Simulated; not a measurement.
The parent structure is a 16-atom supercell of InP in the wurtzite structure (space group P6_3mc, No. 186; a model cell, its experimental status unchecked) at its relaxed geometry.

```xyz
16
Lattice="8.4139 0.0000 0.0000 -4.2070 7.2867 0.0000 4.2070 7.2867 6.9033" Properties=species:S:1:pos:R:3 pbc="T T T"
In     0.0000     2.4289     0.0002
In    -2.1035     6.0722     0.0002
In     4.2070     2.4289     0.0002
In     2.1035     6.0722     0.0002
In     6.3105     8.5011     3.4518
In     8.4139     4.8578     3.4518
In     2.1035     8.5011     3.4518
In     4.2070     4.8578     3.4518
P      4.2070     9.7156     2.5872
P      6.3105     6.0722     2.5872
P      0.0000     9.7156     2.5872
P      2.1035     6.0722     2.5872
P      6.3105     8.5011     6.0388
P      4.2070    12.1445     6.0388
P     10.5174     8.5011     6.0388
P      8.4139    12.1445     6.0388
```

Calculations: PBE, scalar-relativistic without spin-orbit coupling, earlier PAW set.

Before the change:

| Item | Result |
|---|---|
| Mean distance from the defect site to its nearest host atoms | 2.58 Å |

Perturbation: one P atom is replaced by N, atoms relaxed at fixed cell, starting from a slightly rattled geometry.

Tabulated Pauling electronegativity and covalent radius: P 2.19, 1.07 Å; N 3.04, 0.71 Å.

How does this affect the mean distance from the defect site to its nearest host atoms and largest displacement of a host atom from its site in the perfect cell?

The mean distance from the defect site to its nearest host atoms falls by 0.27 Å (2.58 Å → 2.31 Å); the largest displacement of a host atom from its site in the perfect cell is 0.39 Å.

The magnetic state is the one reached from the starting moments; the real material's order can differ, and small cells can't hold many antiferromagnetic ones. In so small a cell the defect repeats every few ångströms: this is an ordered compound, not a dilute defect. Seeded moments were not kept for N on a P site. The defect cell is spin-polarised and ends with 0.0 μB. This is not the structure that InP has at room temperature and ambient pressure.
